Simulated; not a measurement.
The parent structure is GaN in the zinc blende structure (space group F-43m, No. 216; a = 4.4981 Å).

The other end (x = 1) is AlN in the zinc blende structure (space group F-43m, No. 216): 10.49 Å³/atom, gap 3.19 eV; this end may not be an ambient phase.

The values are results of DFT with PBEsol, PAW potentials and a 420 eV plane-wave cutoff, scalar-relativistic without spin-orbit coupling, not measurements.

For the base:

```
Property                                Value
-----------------------------  --------------
Shortest interatomic distance      3.681 bohr
Electron mass                  0.15 mₑ (at Γ)
```

Modification: Al replaces 66.7 % of the Ga, ordered in a cell of 6 atoms (starting symmetry P3m1) and fully relaxed.

Tabulated Pauling electronegativity and covalent radius: Ga 1.81, 1.22 Å; Al 1.61, 1.21 Å.

Starting cell:

```xyz
6
Lattice="-2.2093 0.0000 -2.2093 2.2093 -2.2093 0.0000 -4.4185 -4.4185 4.4185" Properties=species:S:1:pos:R:3 pbc="T T T"
N     -3.3139    -5.5232     1.1046
N     -1.1046    -3.3139     1.1046
N     -1.1046    -1.1046    -1.1046
Ga     0.0000     0.0000     0.0000
Al    -2.2093    -4.4185     2.2093
Al    -2.2093    -2.2093     0.0000
```

### Question
What happens to the shortest interatomic distance?

### Answer
The shortest interatomic distance shrinks by 0.115 bohr, from 3.681 bohr to 3.566 bohr.

### Question
How does this affect the electron mass?

### Answer
The electron mass goes from 0.15 mₑ (at Γ) to 0.25 mₑ along c, 0.24 mₑ across (at Γ).

### Question
Predict the new deviation of the volume from the linear.

### Answer
The deviation of the volume from the linear (Vegard-type) interpolation amounts to 0.0 %.

Each cell is one ordered arrangement of few atoms, which overstates ordering effects compared with a random alloy. Masses are band curvatures over ±0.01 Å⁻¹ around the edge. Stability against distortions was not tested. This is not the structure that GaN has at room temperature and ambient pressure. This is not the structure that AlN has at room temperature and ambient pressure.
